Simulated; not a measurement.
A 33-atom cell of F interstitial in fcc Pt, charge 0, off equilibrium (a step of a relaxation). All values below come from PBE, PAW (plane waves to 420 eV). 6×6×6 shifted k-points, no spin polarisation. The relaxation began from host sites. No random moves were made, so the site's symmetry is held. Other starts of this defect can end lower.

```
33
Lattice="7.940 0.000 0.000 0.000 7.940 0.000 0.000 0.000 7.940" Properties=species:S:1:pos:R:3 pbc="T T T"
Pt     0.000     0.000     0.000
Pt     0.000     1.985     1.985
Pt     1.985     0.000     1.985
Pt     1.985     1.985     0.000
Pt     0.000     0.000     3.970
Pt     0.000     1.985     5.955
Pt     1.985     0.000     5.955
Pt     1.985     1.985     3.970
Pt     0.000     3.970     0.000
Pt     0.000     5.955     1.985
Pt     1.985     3.970     1.985
Pt     1.985     5.955     0.000
Pt     0.000     3.970     3.970
Pt     0.000     5.955     5.955
Pt     1.985     3.970     5.955
Pt     1.985     5.955     3.970
Pt     3.970     0.000     0.000
Pt     3.970     1.985     1.985
Pt     5.955     0.000     1.985
Pt     5.955     1.985     0.000
Pt     3.970     0.000     3.970
Pt     3.970     1.985     5.955
Pt     5.955     0.000     5.955
Pt     5.955     1.985     3.970
Pt     3.970     3.970     0.000
Pt     3.970     5.955     1.985
Pt     5.955     3.970     1.985
Pt     5.955     5.955     0.000
Pt     3.970     3.970     3.970
Pt     3.970     5.955     5.955
Pt     5.955     3.970     5.955
Pt     5.955     5.955     3.970
F      0.000     0.000     1.985
```

Problem. Which atoms (counted from 1) feel the largest forces, and how much energy is released by the end of this relaxation?

Solution. 
```json
[
 {"atom": "Pt1", "Fx": "0.00", "Fy": "0.00", "Fz": "-6.64", "size (eV/Å)": "6.64"},
 {"atom": "Pt2", "Fx": "0.00", "Fy": "6.64", "Fz": "0.00", "size (eV/Å)": "6.64"},
 {"atom": "Pt3", "Fx": "6.64", "Fy": "0.00", "Fz": "0.00", "size (eV/Å)": "6.64"},
 {"atom": "Pt5", "Fx": "0.00", "Fy": "0.00", "Fz": "6.64", "size (eV/Å)": "6.64"},
 {"atom": "Pt10", "Fx": "0.00", "Fy": "-6.64", "Fz": "0.00", "size (eV/Å)": "6.64"},
 {"atom": "Pt19", "Fx": "-6.64", "Fy": "0.00", "Fz": "0.00", "size (eV/Å)": "6.64"}
]
```
Relaxation lowers the energy by 4.74 eV.
